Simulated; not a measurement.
**Effect of tensor shear ε_xy = +0.29 % on CaS**

Start from CaS in the rock salt structure (space group Fm-3m, No. 225; a = 5.633 Å). Axes: x, y, z lie along the cube axes.

One thing is altered: a pure shear with ε_xy = ε_yx = 0.0029, atoms relaxed at fixed cell.

Method: plane-wave PAW DFT at the PBEsol level (unnamed code 420 eV), no spin-orbit coupling. Γ-centred 10×10×10 mesh, Fermi–Dirac width 0.05 eV.

The volume per atom stays 22.34 Å³ and the space group goes from Fm-3m (No. 225) to Immm (No. 71). The energy stays essentially unchanged and the pressure (mean of the normal stresses, compression positive) is still 0.00 GPa. The band gap falls by 0.02 eV to 2.14 eV and the gap character amounts to indirect, Γ → X. The smallest direct gap falls by 0.02 eV, from 3.00 eV to 2.98 eV and the electron mass stays 1.4 mₑ along k, 0.29 mₑ across (at X). The valence-band top at Γ (three highest levels, from the VBM) becomes 0.00, -0.02, -0.03 eV (base: 0.00, 0.00, 0.00 eV) and the valley order (the lowest conduction-band minima on the path, energy above the VBM, named in the base's zone) becomes X along [001] 2.14 eV; X along [100] 2.14 eV (base: X along ⟨100⟩ 2.16 eV). The stress (xx, yy, zz, yz, xz, xy; compression positive) is (0.00, 0.00, -0.01, 0.00, 0.00, -0.20) GPa.

Final structure:

```yaml
crystal:
  lattice:
    - [0.00817, 2.81660, 2.81660]
    - [2.81660, 0.00817, 2.81660]
    - [2.82477, 2.82477, 0.00000]
  atoms:
    - { symbol: Ca, position: [0.00000, 0.00000, 0.00000] }
    - { symbol: S, position: [0.50000, 0.50000, 0.50000] }
```

The cells carry an imposed strain or load. Masses are band curvatures over ±0.01 Å⁻¹ around the edge. Along k means along the line from Γ to the band edge. No phonon test of stability was made. Labels are those of the standard path for the cell's own space group.
